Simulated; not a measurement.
```xyz
16
Lattice="-0.4418 -5.2805 -4.5695 0.5081 5.2907 -4.6072 5.5538 0.4819 4.5495" Properties=species:S:1:pos:R:3 pbc="T T T"
Ta     1.0270    -0.6176    -3.4802
Ta     5.3841     2.4507     1.1105
Ru     4.8405    -2.8730     1.1652
Ta     3.7743    -0.3372     1.1263
Ta     2.6949     2.1652    -3.4726
Ru     2.2410    -3.0939    -3.4515
Ta     1.4584     4.7211    -3.4333
Ru     3.7921    -0.3343    -3.4565
Ta     3.0052    -1.6683    -1.2022
Ta     1.7967     0.8856    -1.1150
Ta     1.8721     0.8563    -5.7727
Ta     0.6847     3.3242    -5.7695
Ta     4.6213     1.0357    -1.2309
Ta     4.1464    -4.2469    -1.1107
Ta     3.4085     3.5901    -1.1314
Ru     0.2137    -1.9204    -5.7929
```

Method: r2SCAN (plane waves to 500 eV, PAW). No spin–orbit coupling; the runs are not spin-polarised. Its k-point mesh 6×6×6, Fermi–Dirac width 0.05 eV.

Give the composition and order of this alloy cell, and its volume and bond lengths.

A 16-atom cell of (Ru,Ta) started in the hexagonal close-packed structure, site fractions Ru 0.250, Ta 0.750, short-range order -0.06 among the nearest mixed sites (0 is random, a negative value favours unlike neighbours), space group P1 at the end, its cell sheared by up to 7° against the end member's.
| Quantity | Value |
|---|---|
| volume per atom | 16.80 Å³ |
| Ta–Ta bonds | 3.002 Å on average, from 2.739 to 3.328 (62) |
| Ru–Ta bonds | 2.933 Å on average, from 2.666 to 3.309 (44) |
| Ru–Ru bonds | 3.121 Å on average, from 2.953 to 3.312 (6) |
| check of the structure type | not passed: over a tenth of the atoms count other neighbours than the ideal type within 1.2 times their shortest bond (scaled by covalent radii), so no mixing enthalpy is given |
